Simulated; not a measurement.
Worked example: self-consistent single point of K (Im-3m, 1 atom in the cell) in the unnamed code.

Method of the run: BLYP, PAW files made with PBE (plane waves; the unnamed code).

```
K
1.0
   -2.68542     2.68542     2.68542
    2.68542    -2.68542     2.68542
    2.68542     2.68542    -2.68542
K
1
Direct
  0.00000   0.00000   0.00000
```

Reference input (self-consistent single point, DFT, PBE, plane waves, PAW files): basis.ecutwfc = 420 eV; kpoints.mp_grid.grid = 9 9 9; hamiltonian.xc = pbe; hamiltonian.pseudopotentials = {kind: paw} (the program's default PAW files); scf.occupations.method = cold; scf.occupations.width = 0.2 eV. This run's input differs from it in these lines:

Unnamed-code input:
```diff
@@ -14,3 +14,3 @@
 hamiltonian:
-  xc: pbe
+  xc: blyp
   pseudopotentials:
```

Log, with long lists cut:

```
SCF iter   1: F=—  HF=-1543.481835 eV  |F-HF|=—  |Δ(HF+E_count)|=         —  Δρ=3.11e-3  dr2=1.41e-2  ethr=3.10e-3  ⟨swp⟩=5.1  Hψ=2229  notcnv=0
all-band conjugate gradients solve this SCF's bands
preconditioner: auto → Kerker (q_TF=auto, 1.906 Å⁻¹)
SCF iter   2: F=—  HF=-1543.477954 eV  |F-HF|=—  |Δ(HF+E_count)|=   3.88e-3  S|Δr|=    0.00e0  Δρ=1.89e-3  dr2=5.94e-3  ethr=1.57e-4  ⟨swp⟩=1.0  Hψ=595  notcnv=0
   [... lines left out ...]
SCF iter   5: F=—  HF=-1543.476653 eV  |F-HF|=—  |Δ(HF+E_count)|=   1.50e-4  S|Δr|=    0.00e0  Δρ=4.75e-5  dr2=2.32e-6  ethr=5.34e-7  ⟨swp⟩=2.7  Hψ=440  notcnv=0  defer=2
SCF iter   6: F=—  HF=-1543.476677 eV  |F-HF|=—  |Δ(HF+E_count)|=   2.32e-5  S|Δr|=    0.00e0  Δρ=1.10e-5  dr2=1.14e-7  ethr=2.57e-8  ⟨swp⟩=2.4  Hψ=450  notcnv=0  defer=2
SCF iter   7: F=-1543.476678 eV  HF=-1543.476678 eV  |F-HF|=9.20e-8  |Δ(HF+E_count)|=   1.20e-6  S|Δr|=    0.00e0  Δρ=2.93e-6  dr2=7.83e-9  ethr=1.11e-9  ⟨swp⟩=6.7  Hψ=1834  notcnv=0
SCF 1 converged in 7 iterations: F = -1543.476678 eV  dr2 = 7.83e-9
Stability not checked (fill_not_monotonic)
Free energy (F): -1543.476678 eV
Internal energy: -1543.477843 eV  (E = F + TS)
E sigma→0 (E₀):  -1543.477066 eV
Entropy (-TS):   0.001165 eV (1.165 meV/atom)
Fermi energy:    1.982622 eV
--- Forces (eV/Å), atoms counted from 1 ---
  atom   1  K     -0.00000000     0.00000000     0.00000000
--- Stress (GPa, compression-positive) ---
       -0.080718       0.000000      -0.000000
        0.000000      -0.080718      -0.000000
        0.000000       0.000000      -0.080718
  P = ⅓ Tr σ = -0.0807 GPa (-0.807 kbar)
  The stress holds the Pulay correction. Without it, at fixed plane waves, as pw.x and ABINIT print it: P = -0.0810 GPa
```

The run converged in 7 iterations. Against the reference run the pressure roughly halves in size (-0.17 to -0.08 GPa). The shift is small in GPa, but potassium is very soft, so it matters for the equilibrium volume.

The starting cell comes from a database of computed structures (which also holds hypothetical and non-ambient phases and stackings), without a prior relaxation at this level. Its lattice was rescaled by a random factor within 2.5 % of one. The unnamed code's pressure includes its estimate of the finite-basis (Pulay) stress.
